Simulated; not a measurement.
Here is the system:

Host crystal: tetragonal MoSi2, a metal or without a clear band gap (PBE).

End structure of O on the 1x1 (110) surface of tetragonal MoSi2 (cut with top plane Mo + 2 Si), one in a 1x1 cell, started at the site 'top Si':

```
CELL_PARAMETERS angstrom
      4.54631     0.00000     0.00000
      2.26989     3.93910     0.00000
      0.00000     0.00000    26.00000
ATOMIC_POSITIONS crystal
  Mo 0.50000 0.50000 0.37242
  Si 0.83774 0.83774 0.36882
  Si 0.16226 0.16226 0.36882
  Mo 0.00000 0.00000 0.45694
  Si 0.33486 0.33486 0.45553
  Si 0.66514 0.66514 0.45553
  Mo 0.49997 0.49997 0.54427
  Si 0.83604 0.83604 0.54357
  Si 0.16390 0.16390 0.54357
  Mo 0.99994 0.99994 0.62743
  Si 0.33096 0.33096 0.63013
  Si 0.66890 0.66890 0.63014
  O  0.49989 0.49989 0.67726
```

Slab: 13 atoms, 6.8 Å thick at the start under the adsorbate (thin: gaps and levels are the slab's own); k 8x8x1, smearing 0.1 eV, dipole-corrected; 6 atoms held, the rest relaxed; symmetry of the start imposed; spin-polarised, no spin-orbit, no U, no dispersion correction. The starting moment vanished. At the end it is bonded to 2 Si. In PBE this state lies 0.09 eV over the lowest of the starts that converged ('hollow Mo-Si-Si #2').

A negative adsorption energy means that the adsorbate is more stable on the surface than in its reference.

Q: What is the computed change of the work function (PBE)?

A: 0.67 eV

Q: Give the work function of the top face at the level PBE.

A: 4.88 eV

Q: Estimate the adsorption energy against ½ O2(g) that PBE returns for this input.

A: -2.89 eV

Q: Give the change of the step from the bottom to the top vacuum level, against the clean slab at the level PBE.

A: 0.69 eV
